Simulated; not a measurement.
## Effect of pressure −1 GPa on WS2

The reference is WS₂ in the 2H-MoS2 type structure (space group P6_3/mmc, No. 194; a = 3.115 Å, c = 11.773 Å; layered, stacked along the Cartesian z axis).

One thing is altered: a negative pressure, −1 GPa.

Level of theory: PBEsol-D3(BJ), PAW, 420 eV (scalar-relativistic without spin-orbit coupling). Settings: 12×12×3 k-points, 0.05 eV Fermi–Dirac smearing.

Volume per atom: 16.74 Å³ (base 16.49 Å³)
Density: 8.20 g/cm³ (base 8.33 g/cm³)
Lattice parameter a: 3.123 Å (base 3.115 Å)
c/a ratio: 3.808 (base 3.780)
Shortest interatomic distance: 2.391 Å (base 2.389 Å)
Enthalpy H = E + PV relative to the base's energy: -0.10 eV/atom
Band gap: 0.72 eV (base 0.65 eV)
Gap character: indirect, Γ → K–Γ (44 % along) (base indirect, Γ → K–Γ (44 % along))
Smallest direct gap: 1.90 eV (base 1.92 eV)
Mean gap deformation potential ΔEg/Δln V: +4.4 eV
Width of the top valence band: 2.01 eV (base 2.05 eV)
Hole mass: 0.91 mₑ along c, 0.49 mₑ across (at Γ) (base 0.96 mₑ along c, 0.46 mₑ across (at Γ))
Valence-band top at Γ (three highest levels, from the VBM): 0.00, -1.32, -1.52 eV (base 0.00, -1.26, -1.60 eV)

With W present, leaving out spin-orbit coupling can change the band edges. Load acts through the strain it causes; cell and atoms are relaxed under it. Masses are band curvatures over ±0.01 Å⁻¹ around the edge. Stability against distortions was not tested.
